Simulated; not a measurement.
## What Ge on a Se site, symmetric start does to Bi2Se3

The reference is a 15-atom supercell of Bi2Se3 in the Bi2Te3 type structure (space group R-3m, No. 166; a = 4.145 Å, c = 29.268 Å (hexagonal axes)) at its relaxed geometry.

Modification: a neutral Ge on a Se site, symmetric start, atoms relaxed at fixed cell.

The values are results of r2SCAN+rVV10 (PAW; 500 eV plane waves; without spin-orbit coupling), earlier PAW set, not measurements. Settings: 3×4×4 k-points, 0.01 eV Fermi–Dirac smearing.

The pressure goes from zero to -0.3 GPa and the energy gained by relaxation comes out as 0.10 eV. The largest displacement of a host atom from its site in the perfect cell is 0.07 Å.

Other magnetic orders, which the real material may have, were not ruled out. The cell is small, so the values are those of an ordered compound at a high defect concentration; dilute-limit values will differ. A case with no gap was solved on a k-mesh chosen for an insulator, which is coarse for it. The defect started on the symmetric site and kept its symmetry, so it may sit on a saddle. The defect cell is spin-polarised and ends with 2.0 μB.
